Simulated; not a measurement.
Zinc-blende CaO (model structure) was calculated with PBE (plane waves, PAW).

Numerical settings: plane-wave cutoff 500 eV, 14×14×14 k mesh, Fermi–Dirac smearing 0.05 eV, scalar-relativistic PAW data made under PBE.

Cell (relaxed at this level):

```
CELL_PARAMETERS angstrom
      0.00000     2.62174     2.62174
      2.62174     0.00000     2.62174
      2.62174     2.62174     0.00000
ATOMIC_POSITIONS crystal
  Ca 0.00000 0.00000 0.00000
  O  0.25000 0.25000 0.25000
```

### Question
Give the computed band gap.

### Answer

* **band gap**: 3.28 eV (on the SCF k mesh)

Note: the relaxation could raise the start's symmetry but not lower it, so the cell can be a saddle point.

Computed values are for the static lattice.

A model structure was made by putting elements into a prototype or built by hand; it is no filed structure, need not be a known phase, and can be a saddle point held by its symmetry.
